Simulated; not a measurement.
## Pulling apart hcp Hf on a (10-10) plane

A periodic column of 10 atoms of hcp Hf on a (10-10) plane, 13.9 Å high with a cross-section of 16.24 Å², is opened rigidly by δ between two planes (Hf and Hf) that lie 1.85 Å apart in the crystal; no atom relaxes. E is the energy per area over the closed crystal. It reaches 3.65 J/m² at δ = 3.5 Å and 3.779 J/m² at 7 Å, which is taken as W, the work of separation into unrelaxed faces. Rose's binding relation, made for metals, has E = W·[1 - (1 + t)·exp(-t)] with t = δ/λ, so each row gives a t, and t should be a line through zero in δ. At large t a small error in W moves t much: 1 % in W is about 0.05 at t = 3. These are PBE (plane waves to 420 eV, PAW) values and carry that method's errors. All rows share a 13×8×3 k mesh and Fermi-Dirac smearing of 0.1 eV (energies taken to zero smearing), without spin polarisation or spin-orbit coupling.

| δ (Å) | t | E (J/m²) |
|---|---|---|
| 0.30 | 0.41 | 0.242 |
| 0.45 | 0.61 | 0.479 |
| 0.60 | 0.82 | 0.749 |
| 0.80 | 1.09 | 1.125 |
| 1.00 | 1.36 | 1.495 |
| 1.70 | ? | ? |

Problem. Using a straight line, estimate the missing t at δ = 1.70 from the other rows, showing the fit.

Solution. With u = δ - 0.63, the rows have u = -0.33000, -0.18000, -0.03000, 0.17000, 0.37000. Means: u 0, t 0.858. About the means, the sum of products is 0.41880 and the sum of squares of u is 0.30800; the slope is their ratio. Least squares gives t = 0.858 + 1.360·u. Residuals (row less fit): 0.001, -0.003, 0.003, 0.001, -0.001; standard error 0.003 (degrees of freedom: 3). The slope gives λ = 0.74 Å, and the line's value at δ = 0 is 0.00, where the relation has zero. The relation's largest opening stress is W/(e·λ) = 3.779/(2.718 × 0.74) × 10 = 19 GPa; the steepest step between computed openings has 19 GPa. At the withheld row, u = 1.07000, so t = 0.858 + 1.360 × 1.07000 = 2.313. The calculation gives 2.33, 0.017 above the prediction (0.9 % of the range of t in the table). The row lies outside the fitted rows, so this is an extrapolation.

 Openings of 0.15, 1.3, 2.2 and 2.8 Å were run too and aren't shown. Only series are tabulated where E rises all the way to W of 0.6 J/m² or more and the shown t lie near a line through zero, so the table doesn't show how often the relation holds.

In energy, the predicted t means E = 3.779 × [1 - (1 + 2.31)·exp(-2.31)] = 2.54 J/m², against 2.56 J/m² from the run.

Each row is one calculation, so residuals can be the form's limits or numerical noise.
